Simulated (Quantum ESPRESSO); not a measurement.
## Habitual settings against a tight run: Al₂Au (P1, 3 atoms in the cell)

Self-consistent single point.

```
CELL_PARAMETERS angstrom
      0.00000     3.00233     3.00233
      3.00233     0.00000     3.00233
      3.00233     3.00233     0.00000
ATOMIC_POSITIONS crystal
  Al 0.24453 0.25823 0.23134
  Al 0.74366 0.76916 0.74056
  Au 0.01181 0.97261 0.02810
```

Computed with PBEsol, GBRV 1.5 ultrasoft (PBESOL) pseudopotentials (plane waves; Quantum ESPRESSO).

Base settings: ecutwfc = 40 Ry; ecutrho = 320 Ry; occupations = smearing; smearing = gauss; degauss = 0.0099958 Ry; potentials = {Al: al_pbesol_v1.uspp.F.UPF, Au: au_pbesol_v1.uspp.F.UPF}; K_POINTS = automatic 8 8 8 0 0 0; conv_thr = 1e-10 Ry; mixing_beta = 0.5.

Tight run (finer mesh or higher cutoff; not a proven limit): ecutwfc: 40 Ry → 56 Ry; ecutrho: 320 Ry → 448 Ry; conv_thr: 1e-10 Ry → 7.3e-11 Ry; K_POINTS: automatic 8 8 8 0 0 0 → automatic 11 11 11 0 0 0. It gave Fermi level (on the code's own zero) 9.55 eV; pressure 1.32 GPa; largest force (vector length) 1.493 eV/Å.

Quick runs, as changes from the base:
- A: the base itself
- B: ecutwfc: 40 Ry → 24 Ry; ecutrho: 320 Ry → 192 Ry; pseudopotentials: {Al: al_pbesol_v1.uspp.F.UPF, Au: au_pbesol_v1.uspp.F.UPF} → {Al: al_lda_v1.uspp.F.UPF, Au: au_lda_v1.uspp.F.UPF}; K_POINTS: automatic 8 8 8 0 0 0 → automatic 1 1 1 1 1 1 [LDA (PZ)]
- C: ecutwfc: 40 Ry → 32 Ry; ecutrho: 320 Ry → 256 Ry; K_POINTS: automatic 8 8 8 0 0 0 → automatic 2 2 2 0 0 0
- D: ecutwfc: 40 Ry → 24 Ry; ecutrho: 320 Ry → 192 Ry; smearing: gauss → mp; K_POINTS: automatic 8 8 8 0 0 0 → automatic 3 3 3 1 1 1
- E: ecutwfc: 40 Ry → 20 Ry; ecutrho: 320 Ry → 160 Ry; smearing: gauss → cold; degauss: 0.0099958 Ry → 0.0147 Ry; K_POINTS: automatic 8 8 8 0 0 0 → automatic 4 4 4 0 0 0
- F: ecutwfc: 40 Ry → 20 Ry; ecutrho: 320 Ry → 160 Ry; smearing: gauss → fd; degauss: 0.0099958 Ry → 0.019992 Ry; K_POINTS: automatic 8 8 8 0 0 0 → automatic 2 2 2 1 1 1

Energies are extrapolated to zero smearing width, which holds to low order in the width alone (under cold and Methfessel-Paxton smearing the free energy itself is taken).

Dashes: energy of B, another energy zero.

† marks runs with another functional, U, potentials or spin treatment: their distance from the tight run is not a convergence error alone.

The count of work is k-points × plane waves × bands × iterations; it is no time. 

The starting cell comes from a database of computed structures (which also holds hypothetical and non-ambient phases and stackings), without a prior relaxation at this level. Its atoms were displaced at random from the sites of space group no. 225. In the base run, forces exceed 1 eV/Å.

| run | energy less tight (meV/atom) | pressure less tight (GPa) | largest miss in a force vector (eV/Å) | count of work / tight |
|---|---|---|---|---|
| A | -3.2 | -0.08 | 0.002 | 0.25 |
| B† | – | -4.82 | 0.847 | 0.0019 |
| C | 442.4 | -5.01 | 0.515 | 0.0065 |
| D | 34.0 | -0.18 | 0.065 | 0.021 |
| E | 124.2 | -10.41 | 0.063 | 0.013 |
| F | 25.4 | -10.14 | 0.107 | 0.0055 |

Among the runs at the tight run's level, the energy misses run from 3.2 to 442.4 meV/atom.
